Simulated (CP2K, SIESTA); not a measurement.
A CP2K input for a self-consistent single point of Li2Se (P1, 3 atoms in the cell) (DFT PBE, GPW, DZVP-MOLOPT-SR-GTH basis, GTH-PBE potentials (GTH_POTENTIALS)):

```
&GLOBAL
  PROJECT li2se
  RUN_TYPE ENERGY_FORCE
  PRINT_LEVEL LOW
&END GLOBAL
&FORCE_EVAL
  METHOD Quickstep
  STRESS_TENSOR ANALYTICAL
  &DFT
    BASIS_SET_FILE_NAME BASIS_MOLOPT
    POTENTIAL_FILE_NAME GTH_POTENTIALS
    &QS
      METHOD GPW
      EPS_DEFAULT 1E-10
    &END QS
    &MGRID
      CUTOFF 400
      REL_CUTOFF 50
      NGRIDS 4
    &END MGRID
    &SCF
      SCF_GUESS ATOMIC
      EPS_SCF 1E-7
      MAX_SCF 100
      ADDED_MOS 4
      &DIAGONALIZATION
        ALGORITHM STANDARD
      &END DIAGONALIZATION
      &MIXING
        METHOD BROYDEN_MIXING
        ALPHA 0.4
        NBUFFER 10
        BETA 1.5
      &END MIXING
      &SMEAR ON
        METHOD FERMI_DIRAC
        ELECTRONIC_TEMPERATURE [K] 232.09
      &END SMEAR
    &END SCF
    &KPOINTS
      SCHEME MONKHORST-PACK 5 5 5
    &END KPOINTS
    &XC
      &XC_FUNCTIONAL PBE
      &END XC_FUNCTIONAL
    &END XC
    &PRINT
      &MO
        EIGENVALUES T
        OCCUPATION_NUMBERS T
        NDIGITS 8
        FILENAME mo
        &EACH
          QS_SCF 0
        &END EACH
        ADD_LAST NUMERIC
      &END MO
      &MULLIKEN OFF
      &END MULLIKEN
    &END PRINT
  &END DFT
  &SUBSYS
    &CELL
      A 4.24264100 0.00000000 0.00000000
      B 2.12132000 3.67423500 0.00000000
      C 2.12132000 1.22474500 3.46410200
      PERIODIC XYZ
    &END CELL
    &COORD
      SCALED
      Li       0.25489400     0.25246000     0.24098800
      Li       0.74784900     0.73968800     0.75816500
      Se      -0.00274300     0.00785200     0.00084700
    &END COORD
    &KIND Li
      BASIS_SET DZVP-MOLOPT-SR-GTH-q3
      POTENTIAL GTH-PBE-q3
    &END KIND
    &KIND Se
      BASIS_SET DZVP-MOLOPT-SR-GTH-q6
      POTENTIAL GTH-PBE-q6
    &END KIND
  &END SUBSYS
  &PRINT
    &FORCES ON
    &END FORCES
    &STRESS_TENSOR ON
    &END STRESS_TENSOR
  &END PRINT
&END FORCE_EVAL
```

Problem. Write the same calculation as an input for SIESTA.

Solution. One input that does it (others would too):

```
# files in the folder: Li.psml Se.psml (PseudoDojo PBE standard)
SystemName  Li2Se
SystemLabel Li2Se

NumberOfAtoms                3
NumberOfSpecies              2
%block ChemicalSpeciesLabel
  1 3 Li
  2 34 Se
%endblock ChemicalSpeciesLabel
LatticeConstant              4.242641 Ang
%block LatticeVectors
     0.000000000    0.707106729    0.707106729
     0.707106729    0.000000000    0.707106729
     0.707106729    0.707106729    0.000000000
%endblock LatticeVectors
AtomicCoordinatesFormat      Bohr
%block AtomicCoordinatesAndAtomicSpecies
     2.797444730    2.811243510    2.876280325  1
     8.491595835    8.537862000    8.433112591  1
     0.049316183   -0.010748762    0.028963832  2
%endblock AtomicCoordinatesAndAtomicSpecies

XC.functional                GGA
XC.authors                   PBE
PAO.BasisSize                DZP
PAO.EnergyShift              0.005 Ry
PAO.Polarization.NonPerturbative true
MeshCutoff                   400 Ry
%block kgrid.MonkhorstPack
    5   0   0  0.0
    0   5   0  0.0
    0   0   5  0.0
%endblock kgrid.MonkhorstPack
OccupationFunction           FD
ElectronicTemperature        20.0 meV

MaxSCFIterations             150
SCF.Mixer.Method             Pulay
SCF.Mixer.Weight             0.1
SCF.Mixer.History            8
SCF.DM.Tolerance             1.0E-05
Diag.ParallelOverK           true
WriteForces                  true
Charge.Mulliken              end
```

Basis, cutoffs, solver keys and any potentials are the target program's own. This input uses DFT, GGA PBE, numerical atomic orbitals DZP, PseudoDojo PBE standard norm-conserving potentials (rewritten from UPF to PSML).

The starting cell has typed, rounded lattice constants, without a prior relaxation at this level. Its atoms were displaced at random from the sites of space group no. 225.
